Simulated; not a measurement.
Bond-angle distributions (per cent of the angles at each element, bins of 10°) of a relaxed model of amorphous Ti$_{24}$Al$_{12}$C$_{12}$ at 3.96 g/cm³. Computed with PBE, scalar-relativistic without spin-orbit coupling (plane waves to 420 eV, PAW).

Preparation: random packing, a CHGNet melt and quench, and a DFT relaxation. The hot cell started wider than the set density and was brought back towards it in steps. It is the lowest in DFT energy of 2 quenches. It is a model cell: composition and starting density were chosen by hand, and all elements were melted together. No dispersion term was used. Its density started from a set value of 4.00 and ended at 3.96 g/cm³. The simulated quench (nominally 300 K/ps over its main leg) is rapid and tends to freeze in more defects than a deposited or slowly cooled glass has. Values belong to this one cell and scatter from quench to quench. Volume and shape were free in the relaxation. On a 2×2×2 Γ-centred mesh force components of up to 0.26 eV/Å stay, since the relaxation ran on one k-point at (1/4, 1/4, 1/4).

Cut-offs for bonds: Ti-Ti 3.90 Å, Ti-Al 3.46 Å, Ti-C 2.84 Å, Al-Al 3.00 Å, Al-C 2.36 Å, C-C 1.82 Å.

| angle (°) | at Ti | at Al | at C |
|---|---|---|---|
| 50-60 | 14 | 13 | 0 |
| 60-70 | 7 | 21 | 1 |
| 70-80 | 5 | 7 | 13 |
| 80-90 | 8 | 4 | 34 |
| 90-100 | 12 | 5 | 17 |
| 100-110 | 9 | 9 | 7 |
| 110-120 | 9 | 12 | 5 |
| 120-130 | 6 | 12 | 2 |
| 130-140 | 7 | 6 | 1 |
| 140-150 | 5 | 2 | 3 |
| 150-160 | 3 | 3 | 4 |
| 160-170 | 3 | 4 | 9 |
| 170-180 | 1 | 1 | 4 |

Angles below 50° are counted in the percentages but not listed, so the Ti column adds up to clearly less than 100.

The angles go with these counts of neighbours within the cut-offs, cation contacts included: Ti mean 15.4, most often 15; Al mean 10.1, most often 10; C mean 6.1, most often 6.
